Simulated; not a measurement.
# Worked sum: energy of one form of TaNO over another

We look at the energy of one form of TaNO over another. The value is E(A) − E(B), in meV per atom.

A: TaNO (Pca2₁), 12 atoms in the cell; this is a structure built by hand that this text hasn't matched to a measured one.
```
CELL_PARAMETERS angstrom
      0.00000     4.90323     0.00000
      0.00000     0.00000     5.03091
      5.15619     0.00000     0.00000
ATOMIC_POSITIONS crystal
  Ta 0.28438 0.23941 0.02833
  Ta 0.71562 0.73941 0.97167
  Ta 0.71562 0.23941 0.52833
  Ta 0.28438 0.73941 0.47167
  O  0.06575 0.12233 0.37162
  O  0.93425 0.62233 0.62838
  O  0.93425 0.12233 0.87162
  O  0.06575 0.62233 0.12838
  N  0.54016 0.99425 0.23265
  N  0.45984 0.49425 0.76735
  N  0.45984 0.99425 0.73265
  N  0.54016 0.49425 0.26735
```

B: TaNO (P2₁/c), 12 atoms in the cell.
```
CELL_PARAMETERS angstrom
      5.00430     0.00000    -0.00692
      0.00000     5.06212     0.00000
     -0.87417     0.00000     5.14819
ATOMIC_POSITIONS crystal
  Ta 0.29359 0.45409 0.71617
  Ta 0.70641 0.54591 0.28383
  Ta 0.70641 0.95409 0.78383
  Ta 0.29359 0.04591 0.21617
  N  0.44371 0.74405 0.97891
  N  0.55629 0.25595 0.02109
  N  0.55629 0.24405 0.52109
  N  0.44371 0.75595 0.47891
  O  0.06217 0.32512 0.34756
  O  0.93783 0.67488 0.65244
  O  0.93783 0.82512 0.15244
  O  0.06217 0.17488 0.84756
```

Setting: static, neutral cells (PAW) whose structures rest at the PBE level. The program runs with its default PAW set. Other levels take these structures. The lattices are those relaxed with PBE, so at other levels the solids can be strained, which adds to the spread. A dispersion term (D3(BJ), or D4 for r2SCAN) was computed beside these levels and is taken off wherever the name lacks it. The runs are scalar-relativistic, without spin-orbit coupling. No phonons were computed, so the higher form may be unstable once its symmetry is let go.

Total energies of the cells in eV, at zero smearing width. They compare only within one column; the weights balance every element.

```json
[
 {"cell": "A: TaNO (Pca2₁)", "atoms": "12", "weight": "+1", "PBE": "-43547.07236", "r2SCAN+D4": "-43606.93432"},
 {"cell": "B: TaNO (P2₁/c)", "atoms": "12", "weight": "−1", "PBE": "-43547.82514", "r2SCAN+D4": "-43607.62991"}
]
```

PBE: (-43547.07236) − (-43547.82514) = 0.753 eV; dividing by 12 atoms gives 63 meV/atom.

r2SCAN+D4: (-43606.93432) − (-43607.62991) = 0.696 eV; dividing by 12 atoms gives 58 meV/atom.

What follows from the PBE value: Against the thermal energy at 300 K, k_BT = 25.9 meV, the difference of 62.7 meV per atom is 2.4 k_BT. To turn the order at 1000 K, where k_BT = 86.2 meV, the higher one would need 0.73 k_B per atom more entropy.
